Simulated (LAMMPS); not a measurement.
Impacts of Si atoms on a fresh (001) slab of Si (diamond structure) at 300 K, 65° from the normal (azimuth 22°), up to 40 at each energy; slab depth and time followed grow with the energy.

Computed with classical MD, pair style tersoff/zbl, file SiC.tersoff.zbl; code LAMMPS.

```
energy (eV)  mean depth of stopped ions  reflected          sputter yield  vacant sites below 4 Å
-----------  --------------------------  ---------  ---------------------  ----------------------
20                          0.1 ± 0.2 Å          …                      …                       0
50                          0.0 ± 0.3 Å   22 of 40    0.3 ± 0.1 atoms/ion                       0
100                         0.9 ± 0.5 Å          …  0.47 ± 0.09 atoms/ion             0.23 ± 0.09
200                         3.8 ± 0.6 Å   16 of 40    1.2 ± 0.1 atoms/ion                       …
300                         5.5 ± 0.7 Å          …                      …               1.9 ± 0.3
500                            12 ± 1 Å    6 of 40    1.9 ± 0.3 atoms/ion               5.8 ± 0.5
750                            17 ± 2 Å    8 of 40    2.4 ± 0.2 atoms/ion               9.7 ± 0.8
```

Problem. What belongs in the gaps?

Solution. 
- 20, sputter yield: 0 atoms/ion
- 300, reflected: 18 of 40
- 100, reflected: 26 of 40
- 300, sputter yield: 1.4 ± 0.2 atoms/ion
- 20, reflected: 20 of 40
- 200, vacant sites below 4 Å: 0.6 ± 0.1

Caution: no electronic stopping, which lengthens ranges.

Caution: depths under zero lie above the old surface, the extra atoms can include the ion, and sites are counted after a short relaxation.

Caution: the (001) face starts bulk-cut, without dimer rows.
